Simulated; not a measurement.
## Step by step: reaction energy

We look at the reaction energy. Reaction: Ba (bcc) + H2O (gas) → BaH2O (P1). The sign is products less reactants.

BaH2O (P1), 32 atoms in the cell; this is a structure built by hand that this text hasn't matched to a measured one. Conventional cell: a = 7.163 Å, b = 8.414 Å, c = 8.429 Å, α = 89.44°, β = 80.70°, γ = 83.16°.

The program with PAW potentials; structures come from PBE relaxations, nuclei static, no net charge. The program runs with its default PAW set. Other levels take these structures. The lattices are those relaxed with PBE, so at other levels the solids can be strained, which adds to the spread. Larger cells are relaxed on a coarser mesh till forces fall under 0.03 eV/Å, which some starts already meet. A dispersion term (D3(BJ), or D4 for r2SCAN) was computed beside these levels and is taken off wherever the name lacks it. Spin-orbit coupling is left out.

Total energies of the cells in eV, at zero smearing width. They compare only within one column; the weights balance every element.

| cell | atoms | weight | PBE | PBE+D3(BJ) |
|---|---|---|---|---|
| BaH2O (P1) | 32 | +1 | -52410.45607 | -52414.32873 |
| Ba (bcc) | 1 | −8 | -5949.53911 | -5949.73738 |
| H2O (gas) | 3 | −8 | -599.22149 | -599.23131 |

PBE: (-52410.45607) − 8 × (-5949.53911) − 8 × (-599.22149) = -20.371 eV; dividing by 8 gives -2.55 eV.

PBE+D3(BJ): (-52414.32873) − 8 × (-5949.73738) − 8 × (-599.23131) = -22.579 eV; dividing by 8 gives -2.82 eV.

What follows from the PBE value: Per mole of the reaction as written, -2.546 eV × 96.485 = -245.7 kJ.
